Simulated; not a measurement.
A 145-atom cell of Ti interstitial in TiSi2 (Cmcm), charge 0, off equilibrium (a step of a relaxation). These are PBE, PAW (plane waves to 420 eV) values and carry that method's errors. 3×3×4 shifted k-points, no spin polarisation. The relaxation began from host sites. No random moves were made, so the site's symmetry is held. Other starts of this defect can end lower.

```
145
Lattice="14.186 0.000 0.000 0.000 13.563 0.000 0.000 0.000 10.740" Properties=species:S:1:pos:R:3 pbc="T T T"
Ti     0.000     1.401     2.685
Ti     0.000    12.158     0.895
Ti     1.777     5.372     0.895
Ti     1.784     8.173     2.695
Si     0.000     3.387     0.895
Si     0.000     5.940     2.712
Si     0.000     7.385     0.895
Si     0.000    10.251     2.825
Si     1.774     0.804     0.895
Si     1.773     3.394     2.685
Si     1.922    10.238     0.895
Si     1.772    12.758     2.686
Ti     0.000     1.400     6.265
Ti     0.000    12.177     4.495
Ti     1.776     5.379     4.481
Ti     1.780     8.173     6.265
Si     0.000     3.384     4.474
Si     0.000     5.978     6.265
Si     0.000     7.585     4.475
Si     0.000    10.175     6.265
Si     1.772     0.802     4.475
Si     1.774     3.394     6.265
Si     1.783    10.170     4.491
Si     1.774    12.761     6.265
Ti     0.000     1.401     9.844
Ti     0.000    12.177     8.035
Ti     1.776     5.379     8.049
Ti     1.784     8.173     9.835
Si     0.000     3.384     8.056
Si     0.000     5.940     9.817
Si     0.000     7.585     8.055
Si     0.000    10.251     9.704
Si     1.772     0.802     8.055
Si     1.773     3.394     9.845
Si     1.783    10.170     8.039
Si     1.772    12.758     9.844
Ti     3.546     1.399     2.684
Ti     3.566    12.177     0.895
Ti     5.319     5.381     0.895
Ti     5.323     8.177     2.688
Si     3.548     3.386     0.895
Si     3.547     5.980     2.685
Si     3.545     7.587     0.895
Si     3.563    10.178     2.695
Si     5.321     0.803     0.895
Si     5.320     3.394     2.685
Si     5.323    10.168     0.895
Si     5.321    12.761     2.686
Ti     3.547     1.400     6.265
Ti     3.553    12.169     4.481
Ti     5.322     5.381     4.476
Ti     5.318     8.180     6.265
Si     3.547     3.386     4.475
Si     3.548     5.978     6.265
Si     3.549     7.583     4.476
Si     3.552    10.175     6.265
Si     5.320     0.803     4.475
Si     5.320     3.395     6.265
Si     5.323    10.167     4.478
Si     5.320    12.761     6.265
Ti     3.546     1.399     9.845
Ti     3.553    12.169     8.049
Ti     5.322     5.381     8.054
Ti     5.323     8.177     9.842
Si     3.547     3.386     8.055
Si     3.547     5.980     9.845
Si     3.549     7.583     8.054
Si     3.563    10.178     9.834
Si     5.320     0.803     8.055
Si     5.320     3.394     9.845
Si     5.323    10.167     8.052
Si     5.321    12.761     9.844
Ti     7.093     1.398     2.685
Ti     7.093    12.166     0.895
Ti     8.867     5.381     0.895
Ti     8.862     8.177     2.688
Si     7.093     3.387     0.895
Si     7.093     5.979     2.685
Si     7.093     7.585     0.895
Si     7.093    10.176     2.685
Si     8.865     0.803     0.895
Si     8.866     3.394     2.685
Si     8.863    10.168     0.895
Si     8.864    12.761     2.686
Ti     7.093     1.400     6.265
Ti     7.093    12.165     4.474
Ti     8.864     5.381     4.476
Ti     8.867     8.180     6.265
Si     7.093     3.387     4.476
Si     7.093     5.978     6.265
Si     7.093     7.584     4.475
Si     7.093    10.176     6.265
Si     8.866     0.803     4.475
Si     8.866     3.395     6.265
Si     8.863    10.167     4.478
Si     8.866    12.761     6.265
Ti     7.093     1.398     9.845
Ti     7.093    12.165     8.055
Ti     8.864     5.381     8.054
Ti     8.862     8.177     9.842
Si     7.093     3.387     8.054
Si     7.093     5.979     9.845
Si     7.093     7.584     8.055
Si     7.093    10.176     9.845
Si     8.866     0.803     8.055
Si     8.866     3.394     9.845
Si     8.863    10.167     8.052
Si     8.864    12.761     9.844
Ti    10.639     1.399     2.684
Ti    10.620    12.177     0.895
Ti    12.408     5.372     0.895
Ti    12.402     8.173     2.695
Si    10.638     3.386     0.895
Si    10.638     5.980     2.685
Si    10.640     7.587     0.895
Si    10.622    10.178     2.695
Si    12.411     0.804     0.895
Si    12.412     3.394     2.685
Si    12.264    10.238     0.895
Si    12.413    12.758     2.686
Ti    10.639     1.400     6.265
Ti    10.633    12.169     4.481
Ti    12.410     5.379     4.481
Ti    12.405     8.173     6.265
Si    10.639     3.386     4.475
Si    10.637     5.978     6.265
Si    10.637     7.583     4.476
Si    10.634    10.175     6.265
Si    12.413     0.802     4.475
Si    12.411     3.394     6.265
Si    12.402    10.170     4.491
Si    12.411    12.761     6.265
Ti    10.639     1.399     9.845
Ti    10.633    12.169     8.049
Ti    12.410     5.379     8.049
Ti    12.402     8.173     9.835
Si    10.639     3.386     8.055
Si    10.638     5.980     9.845
Si    10.637     7.583     8.054
Si    10.622    10.178     9.834
Si    12.413     0.802     8.055
Si    12.412     3.394     9.845
Si    12.402    10.170     8.039
Si    12.413    12.758     9.844
Ti     0.000     9.470     0.895
```

Task: Which atoms (counted from 1) feel the largest forces, and how much energy is released by the end of this relaxation?

Result: 
```csv
atom,Fx,Fy,Fz,size (eV/Å)
Si7,0.00,-4.49,0.00,4.49
Si11,4.11,1.43,0.00,4.35
Si119,-4.11,1.43,0.00,4.35
Si8,0.00,1.50,3.80,4.09
Si32,0.00,1.50,-3.80,4.09
Ti145,0.00,-1.15,0.00,1.15
```
Relaxation lowers the energy by 2.18 eV.
